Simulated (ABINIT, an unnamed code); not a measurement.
An ABINIT input for a self-consistent single point of InSe (P6_3/mmc, 8 atoms in the cell) (DFT, PBE, plane waves, norm-conserving pseudopotentials (PseudoDojo nc-sr-05 PBE standard)):

```
# InSe, PseudoDojo nc-sr-05 PBE standard
pp_dirpath "./"
pseudos "In.upf, Se.upf"
acell 3.9924209950 3.9924209950 17.2158130000 Angstrom
rprim
         1.0000000000   -0.0000000623    0.0000000000
        -0.4999999460    0.8660254349    0.0000000000
         0.0000000000    0.0000000000    1.0000000000
natom 8
ntypat 2
znucl 49 34
typat 1 1 1 1 2 2 2 2
xcart
         0.0000001437    2.3050253362    5.6863830339
         1.9962105694    1.1525125437   11.5294299661
         1.9962105694    1.1525125437   14.2942895339
         0.0000001437    2.3050253362    2.9215234661
         0.0000001437    2.3050253362   10.2833494212
         1.9962105694    1.1525125437    6.9324635788
         1.9962105694    1.1525125437    1.6754429212
         0.0000001437    2.3050253362   15.5403700788
      Angstrom
ecut 86 Ry
occopt 3
tsmear 0.00036749
nband 72
kptopt 1
ngkpt 5 5 1
nshiftk 1
shiftk 0 0 0
nstep 50
tolvrs 1.0e-10
prtwf 0
prtden 0
```

Problem. Give the unnamed-code input for the same structure, mesh, smearing and functional.

Solution. This is the input that was run; spellings and numerical settings could be chosen otherwise.

Unnamed-code input:
```yaml
# InSe
crystal:
  lattice:
    - [3.992421, 0.000000, 0.000000]
    - [-1.996210, 3.457538, 0.000000]
    - [0.000000, 0.000000, 17.215813]
  atoms:
    - { symbol: In, position: [0.333333, 0.666667, 0.330300] }
    - { symbol: In, position: [0.666667, 0.333333, 0.669700] }
    - { symbol: In, position: [0.666667, 0.333333, 0.830300] }
    - { symbol: In, position: [0.333333, 0.666667, 0.169700] }
    - { symbol: Se, position: [0.333333, 0.666667, 0.597320] }
    - { symbol: Se, position: [0.666667, 0.333333, 0.402680] }
    - { symbol: Se, position: [0.666667, 0.333333, 0.097320] }
    - { symbol: Se, position: [0.333333, 0.666667, 0.902680] }
kpoints:
  mp_grid:
    grid: [5, 5, 1]
hamiltonian:
  xc: pbe
  pseudopotentials:
    paw: { folder: ./paw }
    kind: paw
scf:
  occupations:
    method: fermi_dirac
    width: 0.01
output:
  forces: true
  eigenvalues: true
  stress: true
```

Basis settings and potentials, where a program has them, do not carry over. This input uses DFT, PBE, plane waves, PAW files.

The starting cell comes from a database of computed structures (which also holds hypothetical and non-ambient phases and stackings), without a prior relaxation at this level. Its lattice was rescaled by a random factor within 2.5 % of one.
